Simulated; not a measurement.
A periodic model of amorphous Ta18O49 on bcc Ta (110): The frame is taken from a snapshot of dynamics held at 300 K (mean kinetic temperature of the stretch 318 K), run with the CHGNet potential and a short-range wall. O atoms were pushed apart under 1.9 Å during the dynamics, to hinder bonds among them. The film was packed at a set density and make-up, and crystal atoms are held in the hot stages. The stretch lasted under a few ps.

```
CELL_PARAMETERS angstrom
      9.95709     0.00000     0.00000
      0.00000     9.38764     0.00000
      0.00000     0.00000    20.00318
ATOMIC_POSITIONS crystal
  Ta 0.17574 0.99416 0.01769
  Ta 0.99262 0.22152 0.98615
  Ta 0.17797 0.48822 0.01341
  Ta 0.01612 0.76198 0.01673
  Ta 0.51752 0.00145 0.00382
  Ta 0.34907 0.24929 0.02112
  Ta 0.50898 0.49695 0.01716
  Ta 0.33663 0.73281 0.00778
  Ta 0.83785 0.97741 0.02427
  Ta 0.68571 0.24203 0.02193
  Ta 0.85297 0.49850 0.00907
  Ta 0.66934 0.73136 0.00969
  Ta 0.00000 0.00000 0.13232
  Ta 0.16667 0.25000 0.13232
  Ta 0.00000 0.50000 0.13232
  Ta 0.16667 0.75000 0.13232
  Ta 0.33333 0.00000 0.13232
  Ta 0.50000 0.25000 0.13232
  Ta 0.33333 0.50000 0.13232
  Ta 0.50000 0.75000 0.13232
  Ta 0.66667 0.00000 0.13232
  Ta 0.83334 0.25000 0.13232
  Ta 0.66667 0.50000 0.13232
  Ta 0.83334 0.75000 0.13232
  Ta 0.16667 0.00000 0.24965
  Ta 0.00000 0.25000 0.24965
  Ta 0.16667 0.50000 0.24965
  Ta 0.00000 0.75000 0.24965
  Ta 0.50000 0.00000 0.24965
  Ta 0.33333 0.25000 0.24965
  Ta 0.50000 0.50000 0.24965
  Ta 0.33333 0.75000 0.24965
  Ta 0.83334 0.00000 0.24965
  Ta 0.66667 0.25000 0.24965
  Ta 0.83334 0.50000 0.24965
  Ta 0.66667 0.75000 0.24965
  Ta 0.00605 0.99821 0.36171
  Ta 0.17780 0.23123 0.35702
  Ta 0.01434 0.48751 0.37538
  Ta 0.16541 0.72373 0.35753
  Ta 0.32244 0.97775 0.36828
  Ta 0.50238 0.22210 0.37535
  Ta 0.33796 0.49767 0.36459
  Ta 0.49536 0.74300 0.36935
  Ta 0.68116 0.96852 0.36410
  Ta 0.83887 0.23123 0.36259
  Ta 0.67425 0.49848 0.36283
  Ta 0.82392 0.74020 0.39474
  Ta 0.98733 0.93676 0.87270
  Ta 0.48757 0.11396 0.84620
  Ta 0.04622 0.25002 0.47454
  Ta 0.06569 0.58503 0.89484
  Ta 0.53715 0.54026 0.51255
  Ta 0.76134 0.59790 0.83067
  Ta 0.82879 0.62593 0.63028
  Ta 0.60688 0.09760 0.61625
  Ta 0.08171 0.14179 0.77263
  Ta 0.40202 0.74133 0.85998
  Ta 0.80490 0.28927 0.83387
  Ta 0.81654 0.04490 0.48994
  Ta 0.16578 0.48695 0.53330
  Ta 0.77127 0.86523 0.73080
  Ta 0.08484 0.85685 0.48135
  Ta 0.45476 0.94370 0.48965
  Ta 0.28228 0.44452 0.77939
  Ta 0.31168 0.22293 0.63036
  O  0.95874 0.14630 0.87712
  O  0.90491 0.23447 0.75528
  O  0.17407 0.28516 0.81152
  O  0.63673 0.00158 0.70020
  O  0.26828 0.39288 0.68681
  O  0.43586 0.15642 0.93919
  O  0.50118 0.26568 0.64516
  O  0.67463 0.90452 0.95534
  O  0.37223 0.46028 0.54810
  O  0.67466 0.12665 0.83437
  O  0.41190 0.06758 0.58218
  O  0.84450 0.25673 0.47106
  O  0.48730 0.72961 0.49452
  O  0.43361 0.92433 0.81167
  O  0.55422 0.38093 0.45009
  O  0.25091 0.66685 0.91104
  O  0.92996 0.73828 0.85983
  O  0.75122 0.62134 0.93043
  O  0.21697 0.37832 0.43709
  O  0.43208 0.59175 0.79851
  O  0.41019 0.28307 0.81182
  O  0.14922 0.57105 0.80214
  O  0.15754 0.69388 0.52360
  O  0.17755 0.26899 0.56512
  O  0.18138 0.15407 0.95425
  O  0.36512 0.89733 0.94173
  O  0.41428 0.13859 0.45607
  O  0.68291 0.79442 0.80950
  O  0.99996 0.47493 0.47583
  O  0.26298 0.93348 0.50060
  O  0.01495 0.06545 0.51797
  O  0.75996 0.17410 0.58007
  O  0.14699 0.98353 0.82445
  O  0.65006 0.43150 0.81711
  O  0.97577 0.53864 0.59651
  O  0.84625 0.82291 0.63703
  O  0.63126 0.95513 0.53891
  O  0.67107 0.54485 0.58144
  O  0.91750 0.95492 0.76292
  O  0.80532 0.64536 0.72769
  O  0.81782 0.30667 0.93858
  O  0.70615 0.59245 0.44806
  O  0.10916 0.87001 0.94027
  O  0.33916 0.42008 0.96085
  O  0.91994 0.46737 0.83001
  O  0.88736 0.81749 0.48963
  O  0.50969 0.68120 0.93400
  O  0.06506 0.40017 0.93014
  O  0.20130 0.10860 0.69008
```

Method: PBE, scalar-relativistic without spin-orbit coupling (plane waves to 420 eV, PAW). Sampling: a 2×2×1 Γ-centred mesh; Fermi-Dirac width 0.1 eV; no spin polarisation.

Task: What static pressure (without the ions' kinetic part) does the frame have on this sampling and cutoff?

Result: -0.27 GPa

Task: Which atoms bear the largest forces, and how large is the r.m.s. force component?

Result: O72 (3.04 eV/Å along [0.63, -0.10, -0.77]), Ta4 (2.82 eV/Å along [-0.54, -0.82, 0.20]), Ta65 (2.72 eV/Å along [0.81, -0.36, -0.46]), Ta9 (2.67 eV/Å along [-0.71, 0.31, -0.63]), Ta54 (2.65 eV/Å along [0.05, 0.65, 0.76]), Ta47 (2.62 eV/Å along [-0.58, -0.80, 0.13]), Ta55 (2.52 eV/Å along [-0.25, -0.67, -0.70]), O100 (2.49 eV/Å along [0.96, -0.22, 0.16]). The r.m.s. component is 0.80 eV/Å.
